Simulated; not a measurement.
S on the 1x1 (100) surface of rock-salt TiN (cut with top plane N + Ti), one in a 2x2 cell, energies for each (36.1 Å²). Energies are against ⅛ S8(g), without zero-point or thermal terms; each row is named by its start.

Host crystal: rock-salt TiN, a metal or without a clear band gap (PBE).

Computed with PBE (plane waves to 420 eV, PAW).

Slab: 33 atoms, 6.5 Å thick at the start under the adsorbate (thin: gaps and levels are the slab's own); k 5x5x1, smearing 0.1 eV, dipole-corrected; 16 atoms held, the rest relaxed; each run with such symmetry as its start has; spin where the adsorbate may keep a moment, no spin-orbit, no U, no dispersion correction.

A negative adsorption energy means that the adsorbate is more stable on the surface than in its reference. Starts that drift may end in the same place. Heights count from the host atoms within 0.3 Å of the top one.

```csv
starting site,E_ads (eV),height (Å),nearest host atom (Å),bonded to,Δ work function (eV),lateral drift (Å),moment (μB)
top N (the adsorbate paired with a surface N atom),0.02,1.72,N 1.75,N + 4 Ti,0.94,0.0,0.0
top Ti,-0.70,2.12,Ti 2.12,Ti,2.90,0.0,0.0
hollow N-N-Ti-Ti,-0.42,2.07,Ti 2.42,2 Ti,2.44,0.0,–
bridge N-Ti (span 2.1 Å),-0.70,2.12,Ti 2.12,Ti,2.90,1.1,–
```
